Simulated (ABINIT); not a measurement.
ABINIT run on CaAlSiH (P3m1, 4 atoms in the cell): self-consistent single point.

Level of theory: PBEsol, norm-conserving pseudopotentials (PseudoDojo nc-sr-04 PBEsol standard) (plane waves; ABINIT).

The change in words: lattice scaled by 0.98; ngkpt: 4 4 3 → 6 6 5. Reference geometry:
```
CaAlSiH
1.0
    4.13085     0.00000     0.00000
   -2.06542     3.57742     0.00000
    0.00000     0.00000     4.68414
Ca Al Si H
1 1 1 1
Cartesian
  0.00000   0.00000   4.73376
  2.06543   1.19247   2.14116
  0.00000   2.38495   2.65071
  2.06543   1.19247   0.39244
```

Reference input (self-consistent single point, DFT, PBEsol, plane waves, norm-conserving pseudopotentials (PseudoDojo nc-sr-04 PBEsol standard)): pseudos = [Ca.upf, Al.upf, Si.upf, H.upf]; ecut = 980 eV; occopt = 3; tsmear = 0.00036749 Ha; ngkpt = 4 4 3; nshiftk = 1; shiftk = 0 0 0; potentials = PseudoDojo nc-sr-04 PBEsol standard; nband = 14; kptopt = 1; nstep = 50; tolvrs = 1e-10. This run's input differs from it in these lines:

```diff
@@ -3,6 +3,6 @@
 pseudos "Ca.upf, Al.upf, Si.upf, H.upf"
-acell 7.8061751191 7.8061751191 8.8517322808
+acell 7.6500520750 7.6500520750 8.6746970682
 rprim
-         1.0000000000    0.0000000013    0.0000000000
-        -0.5000000011    0.8660254031    0.0000000000
+         1.0000000000   -0.0000000744    0.0000000000
+        -0.4999999356    0.8660254410    0.0000000000
          0.0000000000    0.0000000000    1.0000000000
@@ -13,6 +13,6 @@
 xcart
-         0.0000000000    0.0000000000    0.0496237262
-         2.0654249872    1.1924736758    2.1411649498
-        -0.0000000030    2.3849473464    2.6507051551
-         2.0654249872    1.1924736758    0.3924368303
+         0.0000000000    0.0000000000    0.0486312485
+         2.0241166971    1.1686241192    2.0983415137
+         0.0000001739    2.3372485395    2.5976908823
+         2.0241166971    1.1686241192    0.3845880686
       Angstrom
@@ -23,3 +23,3 @@
 kptopt 1
-ngkpt 4 4 3
+ngkpt 6 6 5
 nshiftk 1
```

Output (repeated stretches shortened):

```
--- !BeginCycle
solver: {iscf: 7, nstep: 50, nline: 4, wfoptalg: 0, }
tolerances: {tolvrs: 1.00E-10, }
...

     iter   Etot(hartree)      deltaE(h)  residm     vres2
 ETOT  1  -45.787978085802    -4.579E+01 4.565E-02 1.075E+02
 ETOT  2  -45.827764542243    -3.979E-02 1.540E-02 1.425E+01
 ETOT  3  -45.829004924471    -1.240E-03 7.128E-03 5.177E-01
 ETOT  4  -45.829047107037    -4.218E-05 4.494E-03 1.822E-02
 ETOT  5  -45.829048941641    -1.835E-06 2.415E-03 7.711E-04
   [... 4 lines left out ...]
 ETOT 10  -45.829049093582    -2.026E-11 3.358E-04 1.231E-09
 ETOT 11  -45.829049093584    -1.229E-12 3.473E-04 1.746E-10
 ETOT 12  -45.829049093585    -1.023E-12 2.743E-04 1.053E-10
 ETOT 13  -45.829049093585    -1.492E-13 2.674E-04 1.826E-12
 At SCF step   13       vres2   =  1.83E-12 < tolvrs=  1.00E-10 =>converged.

 Cartesian components of stress tensor (hartree/bohr^3)
  sigma(1 1)= -1.30328245E-04  sigma(3 2)=  0.00000000E+00
  sigma(2 2)= -1.30328245E-04  sigma(3 1)=  0.00000000E+00
  sigma(3 3)= -4.16828444E-05  sigma(2 1)=  6.93257029E-14

 ----iterations are completed or convergence reached----

 reduced coordinates (array xred) for    4 atoms
       0.000000000000      0.000000000000      0.010594000049
       0.666666666667      0.333333333333      0.457110001996
       0.333333333333      0.666666666667      0.565890002480
       0.666666666667      0.333333333333      0.083780000375
 cartesian forces (eV/Angstrom) at end:
    1     -0.00000000000000     0.00000000000000    -0.14478072948187
   [... lines left out ...]
 Fermi (or HOMO) energy (hartree) =   0.23075   Average Vxc (hartree)=  -0.35614
 Fermi (or HOMO) energy (eV) =   6.27913   Average Vxc (eV)=  -9.69106
   [... lines left out ...]
total_energy        : -4.58290490935848E+01
total_energy_eV     : -1.24707184682432E+03
band_energy         : -5.37232599927918E+00
...

-Cartesian components of stress tensor (GPa)         [Pressure=  2.9650E+00 GPa]
- sigma(1 1)= -3.83438870E+00  sigma(3 2)=  0.00000000E+00
- sigma(2 2)= -3.83438870E+00  sigma(3 1)=  0.00000000E+00
- sigma(3 3)= -1.22635142E+00  sigma(2 1)=  2.03963225E-09

 Calculation completed.
```

The run converged in 13 iterations. Against the reference run the free energy falls by 11.5 meV/atom, the pressure goes from -1.27 to 2.97 GPa, the largest force goes from 0.220 to 0.286 eV/Å and the gap on the mesh goes from 0.831 to 0.558 eV. The lattice and the k-mesh changed together, and the reference mesh (4 4 3) is coarse, so these differences, above all those in energy and gap, are not the effect of compression alone.

The starting cell comes from a database of computed structures (which also holds hypothetical and non-ambient phases and stackings), without a prior relaxation at this level. Its lattice was rescaled by up to half a per cent. One atom was moved a little off its site on purpose. For this run, on top of that: lattice scaled by 0.98. Another mesh or the band path of this cell gives a smaller gap, so this value is not converged in the mesh.

Cost on one core of a shared machine: roughly 80 s.
